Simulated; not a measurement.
Computed with PBE (plane waves to 420 eV, PAW).

Host crystal: monoclinic HfO2, with a band gap (PBE, scalar-relativistic without spin-orbit coupling).

Planar average of the electrostatic potential across the slab, in eV from the Fermi level, for Al on the 1x1 (100) surface of monoclinic HfO2 (cut with top plane 2 O), one in a 1x1 cell, started at the site 'hollow O-O-O over O at depth 6.8 Å':

```json
[
 {"z (Å)": "5.34", "V (eV)": "3.82"},
 {"z (Å)": "5.64", "V (eV)": "3.82"},
 {"z (Å)": "5.94", "V (eV)": "3.82"},
 {"z (Å)": "6.23", "V (eV)": "3.82"},
 {"z (Å)": "6.53", "V (eV)": "3.82"},
 {"z (Å)": "6.83", "V (eV)": "3.82"},
 {"z (Å)": "7.13", "V (eV)": "3.81"},
 {"z (Å)": "7.42", "V (eV)": "3.81"},
 {"z (Å)": "7.72", "V (eV)": "3.79"},
 {"z (Å)": "8.02", "V (eV)": "3.74"},
 {"z (Å)": "8.31", "V (eV)": "3.62"},
 {"z (Å)": "8.61", "V (eV)": "3.27"},
 {"z (Å)": "8.91", "V (eV)": "2.24"},
 {"z (Å)": "9.20", "V (eV)": "-0.95"},
 {"z (Å)": "9.50", "V (eV)": "-4.17"},
 {"z (Å)": "9.80", "V (eV)": "-6.41"},
 {"z (Å)": "10.09", "V (eV)": "-7.96"},
 {"z (Å)": "10.39", "V (eV)": "-8.83"},
 {"z (Å)": "10.69", "V (eV)": "-9.66"},
 {"z (Å)": "10.98", "V (eV)": "-10.95"},
 {"z (Å)": "11.28", "V (eV)": "-10.26"},
 {"z (Å)": "11.58", "V (eV)": "-9.12"},
 {"z (Å)": "11.88", "V (eV)": "-9.12"},
 {"z (Å)": "12.17", "V (eV)": "-10.28"},
 {"z (Å)": "12.47", "V (eV)": "-11.15"},
 {"z (Å)": "12.77", "V (eV)": "-10.00"},
 {"z (Å)": "13.06", "V (eV)": "-9.19"},
 {"z (Å)": "13.36", "V (eV)": "-8.13"},
 {"z (Å)": "13.66", "V (eV)": "-6.61"},
 {"z (Å)": "13.95", "V (eV)": "-5.24"},
 {"z (Å)": "14.25", "V (eV)": "-5.23"},
 {"z (Å)": "14.55", "V (eV)": "-5.27"},
 {"z (Å)": "14.84", "V (eV)": "-6.68"},
 {"z (Å)": "15.14", "V (eV)": "-8.22"},
 {"z (Å)": "15.44", "V (eV)": "-9.26"},
 {"z (Å)": "15.73", "V (eV)": "-9.96"},
 {"z (Å)": "16.03", "V (eV)": "-10.96"},
 {"z (Å)": "16.33", "V (eV)": "-10.29"},
 {"z (Å)": "16.63", "V (eV)": "-9.35"},
 {"z (Å)": "16.92", "V (eV)": "-9.69"},
 {"z (Å)": "17.22", "V (eV)": "-10.76"},
 {"z (Å)": "17.52", "V (eV)": "-11.52"},
 {"z (Å)": "17.81", "V (eV)": "-10.28"},
 {"z (Å)": "18.11", "V (eV)": "-9.32"},
 {"z (Å)": "18.41", "V (eV)": "-7.48"},
 {"z (Å)": "18.70", "V (eV)": "-6.54"},
 {"z (Å)": "19.00", "V (eV)": "-6.29"},
 {"z (Å)": "19.30", "V (eV)": "-5.00"},
 {"z (Å)": "19.59", "V (eV)": "-2.21"},
 {"z (Å)": "19.89", "V (eV)": "-0.20"},
 {"z (Å)": "20.19", "V (eV)": "0.34"},
 {"z (Å)": "20.48", "V (eV)": "1.20"},
 {"z (Å)": "20.78", "V (eV)": "2.16"},
 {"z (Å)": "21.08", "V (eV)": "2.69"},
 {"z (Å)": "21.38", "V (eV)": "2.97"},
 {"z (Å)": "21.67", "V (eV)": "3.12"},
 {"z (Å)": "21.97", "V (eV)": "3.20"},
 {"z (Å)": "22.27", "V (eV)": "3.24"},
 {"z (Å)": "22.56", "V (eV)": "3.26"},
 {"z (Å)": "22.86", "V (eV)": "3.27"},
 {"z (Å)": "23.16", "V (eV)": "3.28"},
 {"z (Å)": "23.45", "V (eV)": "3.28"},
 {"z (Å)": "23.75", "V (eV)": "3.28"},
 {"z (Å)": "24.05", "V (eV)": "3.28"}
]
```

Set-up: 25 atoms, 9.3 Å thick at the start under the adsorbate (thin: gaps and levels are the slab's own); mesh 4x4x1; 0.01 eV smearing; dipole correction on; 12 atoms held, the rest relaxed; no symmetry held; spin-polarised, ending with about 0.6 μB a cell, a value that depends on the mesh; orders that need a larger cell were not tried, no spin-orbit, no U, no dispersion correction. The slab is metallic on its mesh, with partly filled levels. At the end the Al is bonded to 2 O at 1.87 Å, and the nearest Hf is 3.08 Å away. In PBE this state is, or lies within 0.03 eV of, the lowest of the starts that converged.

### Question
The surface cell has an area of 27.90 Å². What dipole along the normal does the step between the two vacuum levels imply?

### Answer
the top vacuum level lies 0.53 eV below the bottom one; p = −ε₀ A ΔV (ε₀ = 0.005526 e/(V·Å)) gives 0.08 e·Å a cell.
